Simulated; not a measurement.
This concerns the surface energy of the Ga(010) slab, the mean of its two faces. Reaction: 8 Ga (Cmce) → cell A.

Cell A: a slab of Ga (Cmce) cut along (010), 8 atoms, square cell of 4.58 Å (21.0 Å²), symmetry Pbcm within 0.02 Å, 6.3 Å thick under 16 Å of vacuum, in-plane vectors held at the crystal's; planes from bottom to top: Ga2 × 4; all atoms within 0.5 Å of the crystal's sites, in a cell too small to show a reconstruction; spin state with PBE: run without spin, k-point mesh 8×8×1.
```
CELL_PARAMETERS angstrom
      4.58365     0.00000     0.00000
      0.00000     4.58213     0.00000
      0.00000     0.00000    22.28126
ATOMIC_POSITIONS crystal
  Ga 0.50000 0.66431 0.64031
  Ga 0.50000 0.41309 0.53624
  Ga 0.50000 0.16431 0.35969
  Ga 0.50000 0.91309 0.46376
  Ga 0.00000 0.58691 0.46376
  Ga 0.00000 0.33569 0.35969
  Ga 0.00000 0.08691 0.53624
  Ga 0.00000 0.83569 0.64031
```

Reference: Ga (Cmce), 4 atoms in the cell, the relaxed perfect crystal repeated, atoms not moved again, k-point mesh 8×8×10 on the run's own vectors.

Computed with an electronic-structure code (plane waves, PAW), its PAW set soft_1, cutoff 500 eV. The structures are at rest with PBE, within the held lattices; other levels are single points on them. Neutral cells; Fermi-Dirac smearing of at most 0.10 eV in the solids, energies taken to zero width. The lattices are those relaxed with PBE, so at other levels the solids can be strained. Larger cells are relaxed on a coarser mesh till forces fall under 0.03 eV/Å, which some starts already meet. A dispersion term (D3(BJ), or D4 for r2SCAN) was computed beside these levels and is taken off wherever the name lacks it. Space groups of crystals are read within 0.01 Å. No zero-point or thermal terms. The structures are the rest points that the relaxations reached, not proven lowest. Values are for these cell sizes.

**Question.** What value does r2SCAN give?

**Answer.** 1.04 J/m², for 8 Ga (Cmce) → cell A.

The program is an electronic-structure code.
